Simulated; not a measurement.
Consider the following.

Host crystal: alpha cristobalite, with a band gap (PBE, scalar-relativistic without spin-orbit coupling).

End structure of HF on the (101) surface of alpha cristobalite (a metastable polymorph) (every outer O closed by H; a constructed slab, bottom: O), one in a cell of 44 Å², started at the site 'top H':

```
CELL_PARAMETERS angstrom
      5.08305     0.00000     0.00000
      0.00000     8.73100     0.00000
      0.00000     0.00000    29.00000
ATOMIC_POSITIONS crystal
  O  0.84025 0.17078 0.36023
  O  0.19192 0.45773 0.36063
  Si 0.79745 0.09103 0.41061
  O  0.82663 0.90518 0.40492
  Si 0.27273 0.53864 0.41033
  O  0.50006 0.12098 0.42955
  O  0.52545 0.65126 0.40328
  O  0.02191 0.63473 0.42838
  O  0.00162 0.16350 0.44839
  Si 0.76255 0.74240 0.42992
  O  0.33595 0.40523 0.44813
  Si 0.29806 0.22320 0.45987
  O  0.68036 0.77351 0.48314
  O  0.35692 0.19842 0.51440
  Si 0.65440 0.74938 0.53801
  O  0.70896 0.56878 0.54917
  Si 0.27086 0.22711 0.56776
  O  0.35737 0.79559 0.55270
  O  0.50297 0.32360 0.59388
  O  0.00389 0.32927 0.56918
  O  0.85656 0.86549 0.56394
  Si 0.75932 0.43279 0.58677
  O  0.22454 0.06170 0.59288
  Si 0.14844 0.88061 0.58674
  O  0.82127 0.51553 0.63705
  O  0.12393 0.78676 0.63539
  H  0.95283 0.26135 0.35900
  H  0.33628 0.43826 0.33958
  H  0.94588 0.60349 0.63612
  H  0.27835 0.75614 0.65410
  F  0.48073 0.64874 0.68534
  H  0.60906 0.58806 0.66777
```

Slab: 32 atoms, 9.2 Å thick at the start with caps and adatoms under the adsorbate (thin: gaps and levels are the slab's own); k 4x3x1, smearing 0.01 eV, dipole-corrected; 15 atoms held, the rest relaxed; no symmetry held; no spin, no spin-orbit, no U. At the end no host atom lies within bonding distance. In D3-corrected PBE it is, or lies within 0.03 eV of, the lowest of the starts that converged.

A negative adsorption energy means that the adsorbate is more stable on the surface than in its reference.

### Question
What change of the step from the bottom to the top vacuum level, against the clean slab does PBE with D3(BJ) dispersion give?

### Answer
0.96 eV

### Question
Predict the adsorption energy against HF(g) from PBE with D3(BJ) dispersion.

### Answer
-0.71 eV

### Question
What is the computed gap of the slab on its k-mesh (PBE with D3(BJ) dispersion)?

### Answer
5.62 eV

### Question
Predict the highest filled level below the top vacuum level from PBE with D3(BJ) dispersion.

### Answer
8.63 eV
